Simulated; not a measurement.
## How far PBE and r2SCAN part for ZrSi2, Zr → Mo

Start from ZrSi2 (space group Cmcm, No. 63; a = 3.7044 Å, b = 14.7922 Å, c = 3.6789 Å).

(Cell as relaxed with PBE.)

Levels (PAW): PBE (420 eV, scalar-relativistic without spin-orbit coupling); r2SCAN (500 eV, scalar-relativistic without spin-orbit coupling).

Each level relaxes its own structure.

| base | PBE | r2SCAN |
|---|---|---|
| volume per atom | 16.80 Å³ | 16.75 Å³ |
| band gap | zero | zero |

Now apply this change: full substitution Zr → Mo; the structure is relaxed again.

```json
[
 {"quantity": "shortest interatomic distance", "PBE": "4.591 bohr", "r2SCAN": "…"},
 {"quantity": "band gap", "PBE": "zero", "r2SCAN": "…"}
]
```

Question: Predict the r2SCAN column.

Answer: 
- shortest interatomic distance, r2SCAN: 4.566 bohr
- band gap, r2SCAN: zero

PBE's shortest interatomic distance lies 0.025 bohr above r2SCAN's (0.5 %); the two agree on the band gap. Neither level is exact; r2SCAN is the comparison here, not a measurement.

No phonon test of stability was made. As relaxed here, MoSi2 is a hypothetical phase, not in the database extracts checked. All final runs are without spin polarisation.
